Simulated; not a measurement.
Defect: interstitial Na in cubic BaZrO3, charge state +1. The step: a concerted move, in which Na travels most; the atom moves 2.79 Å along (-0.45, -0.03, -0.48) of the unit cell; the moving atom starts with neighbours Ba at 2.62, Ba at 2.63; O at 2.15, O at 2.17, 2 O at 2.21 Å and ends with Ba at 2.54, Ba at 2.58; O at 2.16, O at 2.18, 2 O at 2.20 Å. DFT values are from the program (plane-wave PAW, 420 eV unless said) in a cell of 60 host sites, spin-restricted, static, with no finite-size correction. The cell is 2×2×3 unit cells. Both ends are sites between two neighbouring Ba, equivalent in the ideal cubic crystal, yet in this cell PBE puts the end 0.16 eV above the start (backward barrier 0.94 eV). The barriers are thus uncertain by at least as much as the DFT rows differ. The charge state is imposed; whether it is stable for some Fermi level was not computed. Sites that were not tried may lie lower. For the PBE band: the check of the saddle point's order was inconclusive.

```tsv
Level	Forward barrier (eV)	Cost of the band or of the saddle's single point
CHGNet universal potential (has no charge state), its own band	0.75	-
PBE, the Γ point alone, band relaxed	1.10	around 60 core-minutes (rough)
PBE, a 2×2×2 k-point mesh shifted by half a step, same geometries	1.15	about 2.7 core-minutes (a rough figure)
r2SCAN at 500 eV, the Γ point alone, same geometries	1.22	about 60 core-seconds (a rough figure)
HSE06, Γ point alone, same geometries	1.19	roughly 6 core-minutes
```

The program is a first-principles code.
